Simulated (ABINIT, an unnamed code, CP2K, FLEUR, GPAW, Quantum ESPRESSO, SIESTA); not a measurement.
**One structure in several programs: WSi2 (P1, 3 atoms in the cell)**

Self-consistent single point.

```
CELL_PARAMETERS angstrom
     -1.60500     1.60500     3.91500
      1.60500    -1.60500     3.91500
      1.60500     1.60500    -3.91500
ATOMIC_POSITIONS crystal
  Si 0.66474 0.66077 0.99957
  Si 0.32434 0.33524 0.97244
  W  0.01092 0.00399 0.02799
```

All programs got the same cell, k-point mesh and kind of occupations (in the unnamed code's words: kpoints.mp_grid.grid = 7 7 9; scf.occupations.method = gaussian; scf.occupations.width = 0.136 eV); potentials, basis and cutoffs are each program's usual ones.

```
code                                                                                                                                model  pressure (GPa)  largest force (eV/Å)  k-points           cutoff
----------------  -----------------------------------------------------------------------------------------------------------------------  --------------  --------------------  --------  ---------------
FLEUR                                                                        PBE, all-electron FLAPW (FLEUR), scalar-relativistic valence               –                 2.081       221  Kmax 3.9 1/bohr
GPAW                                                                                         PBE, GPAW PAW datasets PBE (gpaw-data 1.0.1)            7.59                 2.083       221           600 eV
Quantum ESPRESSO                                                                           PBE, GBRV 1.5 ultrasoft (PBE) pseudopotentials            5.43                 2.052       807            40 Ry
SIESTA            GGA PBE, numerical atomic orbitals TZP, PseudoDojo PBE standard norm-conserving potentials (rewritten from UPF to PSML)            7.50                 2.051       221      grid 350 Ry
unnamed                                                                                                                    PBE, PAW files            6.86                 2.046       221          default
ABINIT                                                           PBE, norm-conserving pseudopotentials (PseudoDojo nc-sr-05 PBE standard)            6.87                 2.052       221            37 Ha
CP2K                                                              PBE, GPW, DZVP-MOLOPT-SR-GTH basis, GTH-PBE potentials (GTH_POTENTIALS)            6.41                 2.022       221      grid 500 Ry
```

Size of the force on each atom (eV/Å): Sizes of forces hide their directions.

```csv
code,Si1,Si2,W3
FLEUR,0.472,2.081,1.820
GPAW,0.477,2.083,1.830
Quantum ESPRESSO,0.467,2.052,1.803
SIESTA,0.472,2.051,1.779
unnamed code,0.463,2.046,1.800
ABINIT,0.463,2.052,1.810
CP2K,0.470,2.022,1.762
```

A dash marks a value that a program does not give, or that is left out as unsure.

The spread over the programs that give each value: pressure within 2.16 GPa; largest force within 0.061 eV/Å.

The starting cell has typed, rounded lattice constants, without a prior relaxation at this level. Its atoms were displaced at random from the sites of space group no. 139. On the unnamed code's run: Spin-orbit coupling is off. Spin polarisation is off. In the base run, with a pressure of about 7 GPa the cell is away from its equilibrium volume at this level. In the base run, forces exceed 1 eV/Å.

Question: Why do the programs differ, and what cannot be compared?

Answer: Differences of this kind can come from the potentials, where these differ, and from what each basis and cutoff leave unconverged. The zero of total energies and Fermi levels follows the potentials and each program's conventions, so they are not compared here. SIESTA and CP2K use small atom-centred bases, whose incompleteness enters pressures, forces and empty levels differently from a plane-wave cutoff. FLEUR treats all electrons, but the usual bases taken here (sphere radii, linearisation, local orbitals, empty states) were not tested for convergence, so the values are no reference for the others. The unnamed code's pressure is given at a fixed set of plane waves, as the other plane-wave codes print theirs; with its correction for the finite basis it is 6.90 GPa. All programs were given the same 7 × 7 × 9 mesh, which has 441 points, or 221 with time reversal. Quantum ESPRESSO's 807 points are more than the full mesh, so it sampled a different set, and part of its difference may come from that. In the pressure, Quantum ESPRESSO (by 1.44) lies more than 1 GPa from the median of the plane-wave programs.

Left out of this page: Elk (not drawn, or without a comparable value).

The unnamed code is a quantum-chemistry and plane-wave program.

Keys are those of the unnamed code.
